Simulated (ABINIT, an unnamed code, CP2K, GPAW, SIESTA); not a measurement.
**Te2Mo (P6_3/mmc, 6 atoms in the cell) computed with different codes at matched settings**

Band-structure calculation.

```
Te2Mo
1.0
    3.62377     0.00000     0.00000
   -1.81188     3.13828     0.00000
    0.00000     0.00000    14.88654
Te Mo
4 2
Direct
  0.33333   0.66667   0.62782
  0.66667   0.33333   0.37218
  0.66667   0.33333   0.12782
  0.33333   0.66667   0.87218
  0.33333   0.66667   0.25000
  0.66667   0.33333   0.75000
```

Shared settings, as the unnamed code writes them: kpoints.mp_grid.grid = 5 5 1; scf.occupations.method = fermi_dirac; scf.occupations.width = 0.01 eV. Potentials and cutoffs stand in the table.

| code | model | gap along the path (eV) | smallest direct gap (eV) | cutoff |
|---|---|---|---|---|
| GPAW | PBE, GPAW PAW datasets PBE (gpaw-data 1.0.1) | 0.90 | 0.90 | 600 eV |
| CP2K | PBE, GPW, DZVP-MOLOPT-SR-GTH basis, GTH-PBE potentials (GTH_POTENTIALS) | 0.90 | 0.92 | grid 500 Ry |
| SIESTA | GGA PBE, numerical atomic orbitals DZP, PseudoDojo PBE standard norm-conserving potentials (rewritten from UPF to PSML) | 0.88 | 0.88 | grid 400 Ry |
| unnamed code | PBE, PAW files | 0.91 | 0.91 | default |
| ABINIT | PBE, PAW (JTH v2.0 PBE PAW) | 0.88 | 0.91 | 544 eV |

On the unnamed code's run: spin-orbit coupling is off.

The spread over the programs that give each value: gap along the path within 0.03 eV; smallest direct gap within 0.04 eV.

CP2K and SIESTA use small atom-centred bases, whose incompleteness enters pressures, forces and empty levels differently from a plane-wave cutoff.

The starting cell comes from a database of computed structures (which also holds hypothetical and non-ambient phases and stackings), without a prior relaxation at this level. Its lattice was rescaled by a random factor within 2.5 % of one.

Left out of this page: Quantum ESPRESSO (not drawn, or without a comparable value).

Keys are those of the unnamed code.
